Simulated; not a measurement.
A periodic cell of K (bcc) whose third vector is tilted, so that it holds one planar fault; atoms relaxed along the normal.

```yaml
crystal:
  lattice:
    - [5.28000, 0.00000, 0.00000]
    - [0.00000, 5.28000, 0.00000]
    - [0.29333, 0.00000, 15.84000]
  atoms:
    - { symbol: K, position: [0.94908, 0.00000, 0.91657] }
    - { symbol: K, position: [0.49536, 0.50000, 0.08343] }
    - { symbol: K, position: [0.98611, 0.00000, 0.24999] }
    - { symbol: K, position: [0.47685, 0.50000, 0.41666] }
    - { symbol: K, position: [0.96759, 0.00000, 0.58334] }
    - { symbol: K, position: [0.45833, 0.50000, 0.75001] }
```

k-points: Γ-centred 8×8×3 mesh; occupations: Fermi-Dirac, 0.10 eV; spin polarisation not allowed. Scalar-relativistic, no spin-orbit coupling.

Question: By how much is the crystal slipped, and what fault energy does PBE give against the unslipped cell?

Answer: On the {100} plane the upper crystal moved by 1/18 of <100>, a shift of (0.29, 0.00) Å; the fault energy is 4 mJ/m² at the held height of the stack.
